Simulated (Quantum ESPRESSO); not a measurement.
Quantum ESPRESSO 7.5, DFT, PBE, plane waves, PseudoDojo 0.5 standard norm-conserving PBE (local tails restored to the Coulomb form): Al(111) slab of 8 layers, 1x1 (Al8), unrelaxed, 8 atoms. Basis and mesh were picked for this test and aren't claimed converged.

```
Quantity                                            Result
------------------------  --------------------------------
cell                      2.86, 2.86, 40.37 Å; 90, 90, 60°
task                                                   scf
k mesh                                             14×14×1
ecutwfc                                              40 Ry
ecutrho                                             160 Ry
occupations                                       smearing
smearing                                                mv
degauss                                            0.02 Ry
conv_thr                                          8e-09 Ry
tprnfor                                               true
tstress                                              false
k-point pools (-nk)                                      8
diagonalization                            david (default)
mixing_mode                                plain (default)
mixing_beta                                  0.7 (default)
mixing_ndim                                    8 (default)
k-points computed                                       24
bands                                                   16
electrons                                               24
G-vectors of the density                             65935
FFT grid                                         24×24×320
symmetry operations                                     12
```

One run each. The counts of a restarted run leave out the earlier run.

All on 8 ranks. Base settings, kept where nothing else is said: startingwfc = atomic+random (default), startingpot = atomic (default), start = no earlier run (default). The settings tried:
- startingpot = file, start = density of a run with one atom 0.03 Å away
- the base settings
- startingwfc = atomic
- startingwfc = random

Which settings need the fewest SCF iterations, which the most, and do any fail to converge?

Fewest SCF iterations: startingpot = file, start = density of a run with one atom 0.03 Å away (11). Most among those that reach the base run's result: the base settings (27); startingwfc = atomic (24). All converged.

| setting | SCF iterations | end |
|---|---|---|
| startingpot = file, start = density of a run with one atom 0.03 Å away | 11 | converged |
| startingwfc = random | 20 | converged |
| startingwfc = atomic | 24 | converged |
| the base settings | 27 | converged |
